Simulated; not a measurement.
Functionals compared on the (101) surface of TaAs in its 1x1 cell (cut with top plane As, bottom plane As), outermost plane spacing 1.10 Å in the ideal cut, in the program (plane waves, PAW). The structure was relaxed with PBE; the other rows are single points on it, each with its references at the same level. Cutoff 420 eV (500 eV for r2SCAN). The surface energy is the mean of two unlike faces.

Model: 16-atom slab, As8Ta8, 12.5 Å thick at the start, 11x6x1 mesh, Fermi-Dirac 0.1 eV, dipole correction, all atoms relaxed; held to the part of the start's symmetry that mesh and held atoms allow; no spin, no spin-orbit, no U. These notes are the PBE run's.

```
functional  surface energy (J/m²)  work function of the top face (eV)         rough cost of the single point
----------  ---------------------  ----------------------------------  -------------------------------------
PBE                          2.17                                4.89                                      –
LDA                          2.63                                5.14                 roughly 6 core-minutes
PBEsol                 (withheld)                          (withheld)            very roughly 6 core-minutes
RPBE                         1.96                                4.78  about 5 core-minutes (a rough figure)
r2SCAN                       2.36                                5.00         around 12 core-minutes (rough)
```

Q: What belongs in the gaps?

A: 
- PBEsol, surface energy (J/m²): 2.49
- PBEsol, work function of the top face (eV): 4.96

The program is an electronic-structure code.
